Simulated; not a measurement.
Starting geometry of a relaxation of a model of amorphous Mo20Si10N20, as a machine-learned potential (CHGNet) left it. It is a model cell: composition and starting density were chosen by hand, and all elements were melted together. Formal charges leave 100 electrons over.

```xyz
50
Lattice="8.3530 0.0000 0.0000 0.0000 8.3530 0.0000 0.0000 0.0000 8.3530" Properties=species:S:1:pos:R:3 pbc="T T T"
Mo     2.0215     8.2034     5.2980
Mo     4.5644     7.3299     1.3789
Mo     2.3844     3.8166     7.7441
Mo     0.1329     5.9316     7.2816
Mo     6.5818     7.8074     6.2641
Mo     8.0100     2.9638     6.7860
Mo     2.1038     2.7371     5.0206
Mo     4.7071     3.9497     3.4832
Mo     0.0443     2.4360     1.2456
Mo     0.1440     7.5963     1.6126
Mo     3.6038     0.7734     7.7403
Mo     4.7214     1.5566     5.2550
Mo     0.9809     0.7541     7.7253
Mo     4.4098     6.3139     7.1543
Mo     6.5188     0.8817     0.2988
Mo     4.7126     7.1048     4.2328
Mo     7.4642     3.5305     3.7128
Mo     5.6434     1.3176     2.7401
Mo     8.1912     0.8988     3.9661
Mo     5.3114     3.5190     7.2350
Si     0.6192     5.7485     4.5341
Si     5.9647     5.2716     5.3230
Si     4.1333     4.8391     0.8906
Si     3.3247     4.9923     5.3720
Si     2.6138     7.1351     2.8454
Si     6.3951     5.8307     2.5657
Si     6.1169     3.5036     1.3831
Si     2.2605     6.9461     0.0818
Si     2.4657     2.6701     2.2282
Si     0.9854     5.2368     1.3510
N      5.9040     3.4396     5.1149
N      2.1295     1.9769     0.6298
N      2.3119     6.1473     4.3419
N      0.4392     4.2162     5.3299
N      3.6505     2.1605     3.4162
N      3.5137     2.5501     6.6235
N      6.4922     7.6540     1.9593
N      0.9305     2.5913     3.1368
N      3.9704     8.0376     5.9767
N      6.3866     5.6265     7.0711
N      0.3412     4.1703     0.0137
N      2.5202     4.3745     1.7246
N      4.5835     1.0490     1.0522
N      7.8179     7.7486     7.9382
N      0.6730     1.4388     5.7925
N      6.2323     0.3058     4.4325
N      1.4087     8.3522     3.1266
N      6.2564     1.6195     6.7881
N      0.0649     7.1728     5.3703
N      8.3058     5.4982     2.8897
```

Level of theory: PBE, scalar-relativistic without spin-orbit coupling (plane waves to 420 eV, PAW). Sampling: one k-point at (1/4, 1/4, 1/4); Fermi-Dirac width 0.1 eV; no spin polarisation. One k-point is coarse where levels lie close to the Fermi energy, as here: forces can move by some tenths of an eV/Å on a denser mesh. The cell may change its volume and shape.

Bonds are counted up to Mo-Mo 3.04 Å, Mo-Si 2.74 Å, Mo-N 2.54 Å, Si-Si 2.60 Å, Si-N 2.06 Å, N-N 1.70 Å. Two cations that share two anions don't count as bonded, nor two that share one unless they lie closer than Mo-Mo 2.95 Å, Mo-Si 2.66 Å, Si-Si 2.38 Å.

Q: What does the relaxation do?

A: The energy falls by 113 meV/atom in 30 steps, and the largest force component goes from 1.23 to 0.022 eV/Å. The run converged. The volume changes by +3.6 %, to 603.9 Å³ (the energy change holds a step of up to some meV/atom where a fresh plane-wave basis is taken at the new cell). Stress components of up to 0.0 GPa stay. Mean coordination at one set of cut-offs (metal atoms count anions alone where O, N, F or Cl are present): Mo 3.80 to 3.35, Si 5.10 to 5.00, N 4.75 to 4.30.

Q: How do the atoms move (Å, apart from the cell's own change and a common shift)?

A: 
```csv
atom,dx,dy,dz
N48,0.33,0.70,-0.08
Mo4,0.54,0.44,0.19
Mo12,0.55,0.41,-0.03
Mo6,0.10,0.48,0.42
Mo1,-0.12,-0.63,0.03
Si28,0.05,0.35,0.46
N45,0.24,-0.50,-0.17
N33,-0.45,-0.27,-0.20
Si21,-0.48,-0.28,-0.05
Mo14,-0.53,0.08,-0.13
N37,-0.15,-0.14,0.51
N40,-0.45,-0.12,-0.25
N49,-0.17,-0.42,0.23
Mo10,-0.13,0.49,0.09
Mo5,-0.21,-0.36,0.29
N31,-0.21,0.39,-0.26
Mo7,-0.13,-0.08,0.46
N34,-0.21,-0.38,-0.16
Mo15,-0.04,0.19,-0.41
N41,0.27,0.32,0.15
N46,0.14,0.01,0.40
Mo9,0.08,-0.36,0.09
N43,0.21,-0.26,-0.11
Mo17,-0.12,-0.29,-0.16
Mo8,-0.20,0.18,-0.21
Si24,-0.28,0.08,-0.14
Si22,0.10,0.17,-0.24
Si27,0.08,-0.21,-0.20
N35,0.24,0.03,-0.16
N39,-0.20,0.15,-0.13
N50,-0.12,-0.20,-0.17
Mo18,0.02,-0.27,0.00
Mo16,0.07,0.25,0.06
N47,-0.15,-0.21,0.02
Mo20,-0.07,0.24,0.04
N42,0.20,-0.09,0.07
Si30,0.18,-0.03,0.14
N36,0.20,-0.01,-0.08
Mo3,0.10,0.06,-0.17
Mo13,0.11,0.11,-0.09
N44,0.00,0.17,0.02
Si25,0.07,-0.04,0.15
Mo11,0.09,-0.06,-0.11
Mo2,0.09,-0.12,-0.01
Si23,0.12,0.06,-0.04
Si29,0.10,-0.09,-0.02
N32,0.10,0.08,0.00
Mo19,-0.07,0.10,0.03
N38,0.08,-0.06,-0.05
Si26,0.03,-0.06,-0.01
```
